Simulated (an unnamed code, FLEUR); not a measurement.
An unnamed-code input for a self-consistent single point of Al3GaN4 (P-43m, 8 atoms in the cell) (DFT, LDA (PW92), plane waves, PAW files made with PBE):

Unnamed-code input:
```yaml
crystal:
  lattice:
    - [4.401440, 0.000000, 0.000000]
    - [0.000000, 4.401440, 0.000000]
    - [0.000000, 0.000000, 4.401440]
  atoms:
    - { symbol: Al, position: [0.500000, 0.500000, 0.000000] }
    - { symbol: Al, position: [0.000000, 0.500000, 0.500000] }
    - { symbol: Al, position: [0.500000, 0.000000, 0.500000] }
    - { symbol: Ga, position: [0.000000, 0.000000, 0.000000] }
    - { symbol: N, position: [0.744160, 0.744160, 0.255840] }
    - { symbol: N, position: [0.744160, 0.255840, 0.744160] }
    - { symbol: N, position: [0.255840, 0.255840, 0.255840] }
    - { symbol: N, position: [0.255840, 0.744160, 0.744160] }
basis:
  ecutwfc: 30.9 Ry
kpoints:
  mp_grid:
    grid: [6, 6, 6]
hamiltonian:
  xc: lda
  pseudopotentials:
    paw: { folder: ./paw }
    kind: paw
scf:
  occupations:
    method: fermi_dirac
    width: 0.0015 Ry
output:
  forces: true
  eigenvalues: true
  stress: true
```

Problem. Give the FLEUR input for the same structure, mesh, smearing and functional.

Solution. One input that does it (others would too):

Input of the input generator:

```
Al3GaN4 FLAPW
&input film=f /
8.3175161540 0.0000000000 0.0000000000
0.0000000000 8.3175161540 0.0000000000
0.0000000000 0.0000000000 8.3175161540
1.0
1.0 1.0 1.0

8
13 0.5000000000 0.5000000000 0.0000000000
13 0.0000000000 0.5000000000 0.5000000000
13 0.5000000000 0.0000000000 0.5000000000
31 0.0000000000 0.0000000000 0.0000000000
7 0.7441600000 0.7441600000 0.2558400000
7 0.7441600000 0.2558400000 0.7441600000
7 0.2558400000 0.2558400000 0.2558400000
7 0.2558400000 0.7441600000 0.7441600000

&comp jspins=1 /
&exco xctyp='pz' /
&kpt div1=6 div2=6 div3=6 gamma=t /
&end /
```

```xml
<?xml version="1.0" encoding="UTF-8" standalone="no"?>
<fleurInput fleurInputVersion="0.39">
   <comment>
      Al3GaN4 FLAPW                                                                                       
   </comment>
   <calculationSetup>
      <cutoffs Kmax="4.5" Gmax="18.0" GmaxXC="18.0" numbands="0"/>
      <scfLoop itmax="80" minDistance="0.00001" maxIterBroyd="40" imix="Anderson" alpha="0.05" precondParam="0.0" spinf="2.0"/>
      <coreElectrons ctail="T" frcor="F" kcrel="0" coretail_lmax="0"/>
      <xcFunctional name="pz" relativisticCorrections="F"/>
      <magnetism jspins="1"/>
      <soc l_soc="F" theta="0.0" phi="0.0" spav="F"/>
      <expertModes spex="0" secvar="F"/>
      <geometryOptimization l_f="T" forcealpha="1.0" forcemix="BFGS" epsdisp="0.00001" epsforce="0.00001"/>
      <ldaU l_linMix="F" mixParam="0.05" spinf="1.0"/>
   </calculationSetup>
   <cell>
      <bzIntegration valenceElectrons="42.0" mode="hist" fermiSmearingEnergy="0.00073499">
         <kPointListSelection listName="default-1"/>
         <!-- k-points included here -->
         <xi:include xmlns:xi="http://www.w3.org/2001/XInclude" href="kpts.xml"> </xi:include>
      </bzIntegration>
      <!-- symmetry operations included here -->
      <xi:include xmlns:xi="http://www.w3.org/2001/XInclude" href="sym.xml"> </xi:include>
      <bulkLattice scale="1.0">
         <bravaisMatrix>
            <row-1>    8.3175161539999998     0.0000000000000000     0.0000000000000000</row-1>
            <row-2>    0.0000000000000000     8.3175161539999998     0.0000000000000000</row-2>
            <row-3>    0.0000000000000000     0.0000000000000000     8.3175161539999998</row-3>
         </bravaisMatrix>
      </bulkLattice>
   </cell>
   <atomSpecies>
      <species name="Aluminum (Al)" element="Al" atomicNumber="13">
         <mtSphere radius="1.79" gridPoints="619" logIncrement="0.018"/>
         <atomicCutoffs lmax="8" lnonsphr="6"/>
         <electronConfig flipSpins="F">
            <coreConfig>(1s1/2) (2s1/2) (2p1/2) (2p3/2)</coreConfig>
            <valenceConfig>(3s1/2) (3p1/2) (3p3/2)</valenceConfig>
            <stateOccupation state="(3p1/2)" spinUp="0.1666666666667" spinDown="0.1666666666667"/>
            <stateOccupation state="(3p3/2)" spinUp="0.3333333333333" spinDown="0.3333333333333"/>
         </electronConfig>
         <energyParameters s="3" p="3" d="3" f="4"/>
      </species>
      <species name="Gallium (Ga)" element="Ga" atomicNumber="31">
         <mtSphere radius="1.90" gridPoints="655" logIncrement="0.019"/>
         <atomicCutoffs lmax="8" lnonsphr="6"/>
         <electronConfig flipSpins="F">
            <coreConfig>(1s1/2) (2s1/2) (2p1/2) (2p3/2) (3s1/2) (3p1/2) (3p3/2)</coreConfig>
            <valenceConfig>(4s1/2) (3d3/2) (3d5/2) (4p1/2) (4p3/2)</valenceConfig>
            <stateOccupation state="(4p1/2)" spinUp="0.1666666666667" spinDown="0.1666666666667"/>
            <stateOccupation state="(4p3/2)" spinUp="0.3333333333333" spinDown="0.3333333333333"/>
         </electronConfig>
         <energyParameters s="4" p="4" d="3" f="4"/>
         <lo type="HELO" l="2" n="4" eDeriv="0"/>
      </species>
      <species name="Nitrogen (N)" element="N" atomicNumber="7">
         <mtSphere radius="1.55" gridPoints="537" logIncrement="0.02"/>
         <atomicCutoffs lmax="6" lnonsphr="4"/>
         <electronConfig flipSpins="F">
            <coreConfig>(1s1/2)</coreConfig>
            <valenceConfig>(2s1/2) (2p1/2) (2p3/2)</valenceConfig>
            <stateOccupation state="(2p1/2)" spinUp="0.5" spinDown="0.5"/>
            <stateOccupation state="(2p3/2)" spinUp="1.0" spinDown="1.0"/>
         </electronConfig>
         <energyParameters s="2" p="2" d="3" f="4"/>
      </species>
   </atomSpecies>
   <atomGroups>
      <atomGroup species="Aluminum (Al)">
         <relPos label="                   1">1.000/2.000 1.000/2.000 .0000000000</relPos>
         <relPos label="                   2">.0000000000 1.000/2.000 1.000/2.000</relPos>
         <relPos label="                   3">1.000/2.000 .0000000000 1.000/2.000</relPos>
         <force calculate="T" relaxXYZ="TTT"/>
      </atomGroup>
      <atomGroup species="Gallium (Ga)">
         <relPos label="                   4">.0000000000 .0000000000 .0000000000</relPos>
         <force calculate="T" relaxXYZ="TTT"/>
      </atomGroup>
      <atomGroup species="Nitrogen (N)">
         <relPos label="                   5">-.2558400000 -.2558400000 .2558400000</relPos>
         <relPos label="                   6">-.2558400000 .2558400000 -.2558400000</relPos>
         <relPos label="                   7">.2558400000 .2558400000 .2558400000</relPos>
         <relPos label="                   8">.2558400000 -.2558400000 -.2558400000</relPos>
         <force calculate="T" relaxXYZ="TTT"/>
      </atomGroup>
   </atomGroups>
   <output dos="F" band="F" slice="F">
      <checks vchk="F" cdinf="F"/>
      <bandDOS minEnergy="-.5*Htr" maxEnergy="0.5*Htr" sigma="0.015" storeEVData="T"/>
      <vacuumDOS vacdos="F" integ="F" star="F" nstars="0" locx1="0.0" locy1="0.0" locx2="0.0" locy2="0.0" nstm="0" tworkf="0.0"/>
      <unfoldingBand unfoldBand="F" supercellX="1" supercellY="1" supercellZ="1"/>
      <plotting iplot="0" polar="F">
         <plot TwoD="T" vec1="  1.0  0.0  0.0" vec2="  0.0  1.0  0.0" vec3="  0.0  0.0  1.0" zero="  0.0  0.0  0.0" file="plot"/>
      </plotting>
      <chargeDensitySlicing numkpt="0" minEigenval="0.0" maxEigenval="0.0" nnne="0" pallst="F"/>
      <specialOutput eonly="F"/>
      <magneticCircularDichroism mcd="F" energyLo="-10.0" energyUp="0.0"/>
   </output>
  <!-- We include the file relax.xml here to enable relaxations (see documentation) -->
  <xi:include xmlns:xi="http://www.w3.org/2001/XInclude" href="relax.xml"> <xi:fallback/> </xi:include>
</fleurInput>
```

Basis settings and potentials, where a program has them, do not carry over. This input uses DFT, LDA (Perdew-Zunger), all-electron FLAPW (FLEUR), scalar-relativistic valence. LDA parametrisations can differ slightly between programs. The width in Ry is rounded to four decimals.

The starting cell comes from a database of computed structures (which also holds hypothetical and non-ambient phases and stackings), without a prior relaxation at this level.
